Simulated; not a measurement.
Cl on the 1x1 (0001) surface of hexagonal WC (cut with top plane W), one in a 2x2 cell, energies for each (29.6 Å²). Energies are against ½ Cl2(g), without zero-point or thermal terms; each row is named by its start.

Host crystal: hexagonal WC, a metal or without a clear band gap (PBE).

The numbers are results of PBE (plane waves to 420 eV, PAW), not measurements.

Slab: 29 atoms, 8.4 Å thick at the start under the adsorbate (thin: gaps and levels are the slab's own); k 6x6x1, smearing 0.1 eV, dipole-corrected; 12 atoms held, the rest relaxed; each run with such symmetry as its start has; no spin, no spin-orbit, no U, no dispersion correction.

A negative adsorption energy means that the adsorbate is more stable on the surface than in its reference. Starts that drift may end in the same place. Heights count from the host atoms within 0.3 Å of the top one.

| starting site | E_ads (eV) | height (Å) | nearest host atom (Å) | bonded to | Δ work function (eV) | lateral drift (Å) |
|---|---|---|---|---|---|---|
| top W | -1.78 | 2.44 | W 2.36 | W | (withheld) | 0.0 |
| over C at depth 1.4 Å | -2.83 | 1.80 | W 2.50 | 3 W | -0.88 | 0.0 |
| hollow W-W-W | (withheld) | 1.95 | W 2.58 | 3 W | -0.26 | 0.0 |
| bridge W-W (span 2.9 Å) | -2.83 | 1.79 | W 2.50 | 3 W | -0.88 | 0.8 |

Q: Some entries are withheld; supply them.

A: 
- top W, Δ work function (eV): 0.69
- hollow W-W-W, E_ads (eV): -2.53
